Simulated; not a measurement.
CH3 on the 1x1 (0001) surface of hcp Zr, one in a 2x2 cell, started at the site 'bridge Zr-Zr (span 3.2 Å)'

These are PBE (plane waves to 420 eV, PAW) values and carry that method's errors.

Model: 20-atom slab, 7.6 Å thick at the start under the adsorbate (thin: gaps and levels are the slab's own), 5x5x1 mesh, Fermi-Dirac 0.1 eV, dipole correction, 8 atoms held, the rest relaxed; no symmetry held; no spin, no spin-orbit, no U, no dispersion correction. At the end it is bonded to 2 Zr. In PBE this state lies 0.25 eV over the lowest of the starts that converged ('hollow Zr-Zr-Zr over Zr at depth 2.4 Å').

```
Property                                                                                                                  Result
--------------------------------------------------------------------------------------  ----------------------------------------
adsorption energy against CH4(g) − ½ H2(g)                                                                              0.035 eV
work function of the top face                                                                                            3.58 eV
change of the work function                                                                                             -0.58 eV
change of the step from the bottom to the top vacuum level, against the clean slab                                      -0.57 eV
energy released by relaxation                                                                                            0.16 eV
height of the binding atom over the mean of the host atoms within 0.3 Å of the top one                                   1.863 Å
nearest host atoms of the binding atom                                                  Zr at 2.37 Å, Zr at 2.48 Å, Zr at 3.47 Å
largest move of a host atom                                                                                               0.13 Å
cost                                                                                       about 9 core-minutes (a rough figure)
```

A negative adsorption energy means that the adsorbate is more stable on the surface than in its reference.
